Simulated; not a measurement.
Consider SrO in the rock salt structure (space group Fm-3m, No. 225).

```
SrO
1.0
    0.00000     2.59746     2.59746
    2.59746     0.00000     2.59746
    2.59746     2.59746     0.00000
Sr O
1 1
Direct
  0.00000   0.00000   0.00000
  0.50000   0.50000   0.50000
```

Cartesian axes are those of the cell as printed.

Calculations: PBE, no spin-orbit coupling.

Base values:

The band gap is 3.33 eV. The electron mass is 1.2 mₑ along k, 0.41 mₑ across (at X).

Perturbation: uniaxial strain ε_zz = −3.00 %, all other strain components held at zero, atoms relaxed at fixed cell.

Task: How does this affect the band gap?

Result: The band gap drops by 0.163 eV (3.33 eV → 3.16 eV).

Task: What does the calculation give for the electron mass after the change?

Result: The electron mass changes from 1.2 mₑ along k, 0.41 mₑ across (at X) to 1.2 mₑ along k, 0.40 mₑ across (at X).

Task: What does the calculation give for the stress after the change?

Result: The stress (xx, yy, zz, yz, xz, xy; compression positive) comes out as (1.51, 1.51, 5.86, 0.00, 0.00, 0.00) GPa.

Masses are band curvatures over ±0.01 Å⁻¹ around the edge. Along k means along the line from Γ to the band edge. Stability against distortions was not tested.
